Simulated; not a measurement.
Worked example: self-consistent single point of CsPbI3 (Pm-3m, 5 atoms in the cell) in the unnamed code.

Computed with revPBE-D4, PAW files made with PBE (plane waves; the unnamed code).

```
CELL_PARAMETERS angstrom
      6.37931     0.00000     0.00000
      0.00000     6.37931     0.00000
      0.00000     0.00000     6.37931
ATOMIC_POSITIONS crystal
  Cs 0.50000 0.50000 0.50000
  Pb 0.00000 0.00000 0.00000
  I  0.00000 0.00000 0.50000
  I  0.50000 0.00000 0.00000
  I  0.00000 0.50000 0.00000
```

Reference input (self-consistent single point, DFT, PBE, plane waves, PAW files): kpoints.mp_grid.grid = 4 4 4; hamiltonian.xc = pbe; hamiltonian.pseudopotentials = {kind: paw} (the program's default PAW files); scf.occupations.method = fixed. This run's input differs from it in these lines:

Unnamed-code input:
```diff
@@ -15,3 +15,4 @@
 hamiltonian:
-  xc: pbe
+  xc: revpbe
+  dispersion: d4
   pseudopotentials: { paw: { folder: ./paw }, kind: paw }
```

The program printed (abridged):

```
SCF iter   1: F=—  HF=-40164.287780 eV  |F-HF|=—  |Δ(HF+E_count)|=         —  Δρ=1.89e-2  dr2=2.44e0  ethr=3.10e-3  ⟨swp⟩=5.6  Hψ=1568  notcnv=0  defer=52
all-band conjugate gradients solve this SCF's bands
preconditioner: auto → Resta (q_TF=auto, 2.213 Å⁻¹)
SCF iter   2: F=—  HF=-40163.500235 eV  |F-HF|=—  |Δ(HF+E_count)|=   7.88e-1  Δρ=9.72e-3  dr2=8.11e-1  ethr=3.10e-3  ⟨swp⟩=3.0  Hψ=619  notcnv=0  defer=51
   [... lines left out ...]
SCF iter   6: F=—  HF=-40163.170317 eV  |F-HF|=—  |Δ(HF+E_count)|=   3.98e-4  Δρ=5.79e-5  dr2=1.49e-5  ethr=2.21e-7  ⟨swp⟩=2.0  Hψ=671  notcnv=0  defer=58
SCF iter   7: F=—  HF=-40163.170310 eV  |F-HF|=—  |Δ(HF+E_count)|=   7.17e-6  Δρ=1.65e-5  dr2=1.05e-6  ethr=2.01e-8  ⟨swp⟩=2.0  Hψ=676  notcnv=0  defer=58
SCF iter   8: F=—  HF=-40163.170311 eV  |F-HF|=—  |Δ(HF+E_count)|=   1.44e-6  Δρ=5.98e-6  dr2=1.63e-7  ethr=1.35e-10  ⟨swp⟩=17.3  Hψ=3088  notcnv=0
SCF iter   9: F=-40163.170312 eV  HF=-40163.170312 eV  |F-HF|=2.11e-8  |Δ(HF+E_count)|=   6.25e-7  Δρ=1.65e-6  dr2=7.78e-9  ethr=1.35e-10  ⟨swp⟩=7.2  Hψ=1774  notcnv=0
SCF 1 converged in 9 iterations: F = -40163.170312 eV  dr2 = 7.78e-9
Free energy (F): -40163.170312 eV
Internal energy: -40163.170312 eV  (E = F + TS)
E sigma→0 (E₀):  -40163.170312 eV
Fermi energy:    3.896947 eV
--- Forces (eV/Å), atoms counted from 1 ---
  atom   1  Cs     0.00000000     0.00000000     0.00000000
   [... zero for the other atoms too ...]
--- Stress (GPa, compression-positive) ---
       -0.157533       0.000000       0.000000
       -0.000000      -0.157533       0.000000
        0.000000       0.000000      -0.157533
  P = ⅓ Tr σ = -0.1575 GPa (-1.575 kbar)
  The stress holds the Pulay correction. Without it, at fixed plane waves, as pw.x and ABINIT print it: P = -0.1649 GPa
```

The run converged in 9 iterations. Against the reference run the pressure goes from 0.20 to -0.16 GPa and the gap on the mesh goes from 1.462 to 1.514 eV.

The starting cell comes from a database of computed structures (which also holds hypothetical and non-ambient phases and stackings), without a prior relaxation at this level. Its lattice was rescaled by a random factor within 2.5 % of one. Spin-orbit coupling is off. The unnamed code's pressure includes its estimate of the finite-basis (Pulay) stress.
